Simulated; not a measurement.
**How far PBE and r2SCAN part for NaI, pressure 30 GPa**

Base system: NaI in the rock salt structure (space group Fm-3m, No. 225; a = 6.529 Å).

(Cell as relaxed with PBE.)

Levels (PAW): PBE (420 eV, spin-orbit coupling left out); r2SCAN (500 eV, no spin-orbit coupling).

Each level relaxes its own structure.

```
base                      PBE    r2SCAN
-------------------  --------  --------
volume per atom      34.79 Å³  33.70 Å³
lattice parameter a   6.529 Å   6.460 Å
band gap              3.58 eV   4.45 eV
```

It is then changed as follows: cell and atoms relaxed at a pressure of 30 GPa.

```tsv
quantity	PBE	r2SCAN
smallest direct gap	5.68 eV	?
valley order (the lowest conduction-band minima on the path, energy above the VBM, named in the base's zone)	X along ⟨100⟩ 3.88 eV; L along ⟨111⟩ 4.98 eV; Γ 5.93 eV	?
```

Task: Given the PBE results, estimate those of r2SCAN.

Result: 
- smallest direct gap, r2SCAN: 6.24 eV
- valley order (the lowest conduction-band minima on the path, energy above the VBM, named in the base's zone), r2SCAN: X along ⟨100⟩ 4.39 eV; L along ⟨111⟩ 5.66 eV; Γ 7.01 eV

PBE's smallest direct gap lies 0.56 eV below r2SCAN's; both order the valleys alike. Neither level is exact; r2SCAN is the comparison here, not a measurement.

With I present, leaving out spin-orbit coupling can change the band edges. Load acts through the strain it causes; cell and atoms are relaxed under it. Stability against distortions was not tested. Competing high-pressure phases were not computed.
